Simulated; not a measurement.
Starting structure for H on the unreconstructed (110) surface of CoAl (top plane Al + Co), one in a 1x1 cell, started at the site 'hollow Al-Co-Co'.

```xyz
9
Lattice="2.8520 0.0000 0.0000 0.0000 4.0333 0.0000 0.0000 0.0000 25.5000" Properties=species:S:1:pos:R:3 pbc="T T T"
Al     0.0000     2.0166     9.6283
Co     1.4260     0.0000     9.8004
Al     0.0000     0.0000    11.7416
Co     1.4260     2.0166    11.7526
Al     0.0000     2.0166    13.7584
Co     1.4260     0.0000    13.7474
Al     0.0000     0.0000    15.8717
Co     1.4260     2.0166    15.6996
H      0.0000     1.5125    16.6517
```

All values below come from PBE (plane waves to 420 eV, PAW).

Slab: 9 atoms, 6.2 Å thick at the start under the adsorbate (thin: gaps and levels are the slab's own); k 10x8x1, smearing 0.1 eV, dipole-corrected; 4 atoms held, the rest relaxed; held to the start's symmetry, so lower structures may exist; no spin, no spin-orbit, no U, no dispersion correction.

Task: Where do the atoms end up after relaxation, and how much energy is released?

Result: the energy falls by 0.17 eV. Largest moves (Å, atoms counted from 1):

| atom | Δx | Δy | Δz |
|---|---|---|---|
| H9 | 0.00 | 0.41 | 0.07 |
| Co8 | 0.00 | 0.00 | 0.06 |
| Al7 | 0.00 | 0.00 | -0.05 |

Path of the relaxation:

```json
[
 {"step": "1", "E − E_final (eV)": "0.169", "largest force component (eV/Å)": "0.998"},
 {"step": "2", "E − E_final (eV)": "0.066", "largest force component (eV/Å)": "0.508"},
 {"step": "3", "E − E_final (eV)": "0.007", "largest force component (eV/Å)": "0.196"},
 {"step": "4", "E − E_final (eV)": "0.005", "largest force component (eV/Å)": "0.228"},
 {"step": "5", "E − E_final (eV)": "0.000", "largest force component (eV/Å)": "0.008"},
 {"step": "6", "E − E_final (eV)": "0.000", "largest force component (eV/Å)": "0.008"}
]
```
